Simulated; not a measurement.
Spinel CdAl2O4, treated with r²SCAN (PAW).

Numerical settings: plane-wave cutoff 560 eV, 8×8×8 k mesh, Fermi–Dirac smearing 0.01 eV, scalar-relativistic PAW data made under PBE.

Energies at three volumes about the minimum:

```tsv
V (Å³/atom)	E − E_lowest (meV/atom)
10.282	2.65
10.492	0.00
10.702	2.48
```

Fit a parabola by hand: where is the minimum, what lattice constant follows, and what is the bulk modulus?

Slopes: (0.00 − 2.65)/(10.492 − 10.282) = -12.619 and (2.48 − 0.00)/(10.702 − 10.492) = 11.810 meV/Å³. Curvature E″ = 2 × (11.810 − (-12.619))/(10.702 − 10.282) = 116.329 meV/Å⁶. From the middle of the first interval, the slope vanishes at V0 = 10.3870 − (-12.619)/116.329 = 10.495 Å³/atom. B = V0 E″ = 10.495 × 116.329 meV/Å³ × 0.1602 GPa per meV/Å³ = 196 GPa. With 56 atoms in the cube, a = (56 × 10.495)^(1/3) = 8.376 Å. The full Birch–Murnaghan fit to all volumes gives V0 = 10.492 Å³/atom and B0 = 196 GPa.

Measured, for comparison: equilibrium volume per atom 10.41 Å³/atom (temperature not stated, no zero-point or thermal correction, from a published cell, temperature and pressure not stated; as tabulated in Brik et al. (2014), arXiv:1401.6631). Computed less measured: equilibrium volume per atom +0.8 %.
